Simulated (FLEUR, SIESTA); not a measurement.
A SIESTA input for a self-consistent single point of PtS (P1, 4 atoms in the cell) (DFT, LDA PW92, numerical atomic orbitals DZP, PseudoDojo LDA standard norm-conserving potentials (rewritten from UPF to PSML)):

```
# files in the folder: Pt.psml S.psml (PseudoDojo LDA standard)
SystemName  PtS
SystemLabel pts

NumberOfAtoms                4
NumberOfSpecies              2
%block ChemicalSpeciesLabel
  1 78 Pt
  2 16 S
%endblock ChemicalSpeciesLabel
LatticeConstant              1.0 Ang
%block LatticeVectors
     3.494460000    0.000000000    0.000000000
     0.000000000    3.494460000    0.000000000
     0.000000000    0.000000000    6.116290000
%endblock LatticeVectors
AtomicCoordinatesFormat      Fractional
%block AtomicCoordinatesAndAtomicSpecies
     0.508662000    0.008311000    0.499439000  1
    -0.016161000    0.492177000    0.017441000  1
    -0.010781000    0.001527000    0.729234000  2
     0.018281000   -0.002015000    0.253886000  2
%endblock AtomicCoordinatesAndAtomicSpecies

XC.functional                LDA
XC.authors                   PW92
PAO.BasisSize                DZP
PAO.EnergyShift              0.005 Ry
MeshCutoff                   400 Ry
%block kgrid.MonkhorstPack
    6   0   0  0.0
    0   6   0  0.0
    0   0   4  0.0
%endblock kgrid.MonkhorstPack
OccupationFunction           FD
ElectronicTemperature        20.0 meV

MaxSCFIterations             150
SCF.Mixer.Method             Broyden
SCF.Mixer.Weight             0.2
SCF.Mixer.History            8
SCF.DM.Tolerance             1.0E-05
Diag.ParallelOverK           true
WriteForces                  true
```

Q: Write the same calculation as an input for FLEUR.

A: This is the input that was run; spellings and numerical settings could be chosen otherwise.

Input of the input generator:

```
scf PtS
&input film=f /
6.6035723535 0.0000000000 0.0000000000
0.0000000000 6.6035723535 0.0000000000
0.0000000000 0.0000000000 11.5581129988
1.0
1.0 1.0 1.0

4
78 0.5086620000 0.0083110000 0.4994390000
78 -0.0161610000 0.4921770000 0.0174410000
16 -0.0107810000 0.0015270000 0.7292340000
16 0.0182810000 -0.0020150000 0.2538860000

&comp jspins=1 /
&exco xctyp='vwn' /
&kpt div1=6 div2=6 div3=4 gamma=t /
&end /
```

```xml
<?xml version="1.0" encoding="UTF-8" standalone="no"?>
<fleurInput fleurInputVersion="0.39">
   <comment>
      scf PtS                                                                                             
   </comment>
   <calculationSetup>
      <cutoffs Kmax="4.3" Gmax="15.0" GmaxXC="15.0" numbands="0"/>
      <scfLoop itmax="100" minDistance="0.00001" maxIterBroyd="99" imix="Anderson" alpha="0.05" precondParam="0.0" spinf="2.0"/>
      <coreElectrons ctail="T" frcor="F" kcrel="0" coretail_lmax="0"/>
      <xcFunctional name="vwn" relativisticCorrections="F"/>
      <magnetism jspins="1"/>
      <soc l_soc="F" theta="0.0" phi="0.0" spav="F"/>
      <expertModes spex="0" secvar="F"/>
      <geometryOptimization l_f="T" forcealpha="1.0" forcemix="BFGS" epsdisp="0.00001" epsforce="0.00001"/>
      <ldaU l_linMix="F" mixParam="0.05" spinf="1.0"/>
   </calculationSetup>
   <cell>
      <bzIntegration valenceElectrons="44.0" mode="hist" fermiSmearingEnergy="0.00073499">
         <kPointListSelection listName="default-1"/>
         <!-- k-points included here -->
         <xi:include xmlns:xi="http://www.w3.org/2001/XInclude" href="kpts.xml"> </xi:include>
      </bzIntegration>
      <!-- symmetry operations included here -->
      <xi:include xmlns:xi="http://www.w3.org/2001/XInclude" href="sym.xml"> </xi:include>
      <bulkLattice scale="1.0">
         <bravaisMatrix>
            <row-1>    6.6035723534999997     0.0000000000000000     0.0000000000000000</row-1>
            <row-2>    0.0000000000000000     6.6035723534999997     0.0000000000000000</row-2>
            <row-3>    0.0000000000000000     0.0000000000000000    11.5581129988000004</row-3>
         </bravaisMatrix>
      </bulkLattice>
   </cell>
   <atomSpecies>
      <species name="Platinum (Pt)" element="Pt" atomicNumber="78">
         <mtSphere radius="2.34" gridPoints="807" logIncrement="0.017"/>
         <atomicCutoffs lmax="10" lnonsphr="8"/>
         <electronConfig flipSpins="F">
            <coreConfig>(1s1/2) (2s1/2) (2p1/2) (2p3/2) (3s1/2) (3p1/2) (3p3/2) (4s1/2) (3d3/2) (3d5/2) (4p1/2) (4p3/2) (5s1/2) (4d3/2) (4d5/2) (4f5/2) (4f7/2)</coreConfig>
            <valenceConfig>(5p1/2) (5p3/2) (6s1/2) (5d3/2) (5d5/2)</valenceConfig>
            <stateOccupation state="(6s1/2)" spinUp="0.5" spinDown="0.5"/>
            <stateOccupation state="(5d3/2)" spinUp="1.8" spinDown="1.8"/>
            <stateOccupation state="(5d5/2)" spinUp="2.7" spinDown="2.7"/>
         </electronConfig>
         <energyParameters s="6" p="6" d="5" f="5"/>
         <lo type="SCLO" l="1" n="5" eDeriv="0"/>
      </species>
      <species name="Sulfur (S)" element="S" atomicNumber="16">
         <mtSphere radius="1.52" gridPoints="527" logIncrement="0.021"/>
         <atomicCutoffs lmax="6" lnonsphr="4"/>
         <electronConfig flipSpins="F">
            <coreConfig>(1s1/2) (2s1/2) (2p1/2) (2p3/2)</coreConfig>
            <valenceConfig>(3s1/2) (3p1/2) (3p3/2)</valenceConfig>
            <stateOccupation state="(3p1/2)" spinUp="0.6666666666667" spinDown="0.6666666666667"/>
            <stateOccupation state="(3p3/2)" spinUp="1.3333333333333" spinDown="1.3333333333333"/>
         </electronConfig>
         <energyParameters s="3" p="3" d="3" f="4"/>
      </species>
   </atomSpecies>
   <atomGroups>
      <atomGroup species="Platinum (Pt)">
         <relPos label="                   1">-.4913380000 .0083110000 .4994390000</relPos>
         <force calculate="T" relaxXYZ="TTT"/>
      </atomGroup>
      <atomGroup species="Platinum (Pt)">
         <relPos label="                   2">-.0161610000 .4921770000 .0174410000</relPos>
         <force calculate="T" relaxXYZ="TTT"/>
      </atomGroup>
      <atomGroup species="Sulfur (S)">
         <relPos label="                   3">-.0107810000 .0015270000 -.2707660000</relPos>
         <force calculate="T" relaxXYZ="TTT"/>
      </atomGroup>
      <atomGroup species="Sulfur (S)">
         <relPos label="                   4">.0182810000 -.0020150000 .2538860000</relPos>
         <force calculate="T" relaxXYZ="TTT"/>
      </atomGroup>
   </atomGroups>
   <output dos="F" band="F" slice="F">
      <checks vchk="F" cdinf="F"/>
      <bandDOS minEnergy="-.5*Htr" maxEnergy="0.5*Htr" sigma="0.015" storeEVData="T"/>
      <vacuumDOS vacdos="F" integ="F" star="F" nstars="0" locx1="0.0" locy1="0.0" locx2="0.0" locy2="0.0" nstm="0" tworkf="0.0"/>
      <unfoldingBand unfoldBand="F" supercellX="1" supercellY="1" supercellZ="1"/>
      <plotting iplot="0" polar="F">
         <plot TwoD="T" vec1="  1.0  0.0  0.0" vec2="  0.0  1.0  0.0" vec3="  0.0  0.0  1.0" zero="  0.0  0.0  0.0" file="plot"/>
      </plotting>
      <chargeDensitySlicing numkpt="0" minEigenval="0.0" maxEigenval="0.0" nnne="0" pallst="F"/>
      <specialOutput eonly="F"/>
      <magneticCircularDichroism mcd="F" energyLo="-10.0" energyUp="0.0"/>
   </output>
  <!-- We include the file relax.xml here to enable relaxations (see documentation) -->
  <xi:include xmlns:xi="http://www.w3.org/2001/XInclude" href="relax.xml"> <xi:fallback/> </xi:include>
</fleurInput>
```

Basis settings and potentials, where a program has them, do not carry over. This input uses DFT, LDA (Vosko-Wilk-Nusair), all-electron FLAPW (FLEUR), scalar-relativistic valence. LDA parametrisations can differ slightly between programs.

The starting cell comes from a database of computed structures (which also holds hypothetical and non-ambient phases and stackings), without a prior relaxation at this level. Its atoms were displaced at random from the sites of space group no. 131.
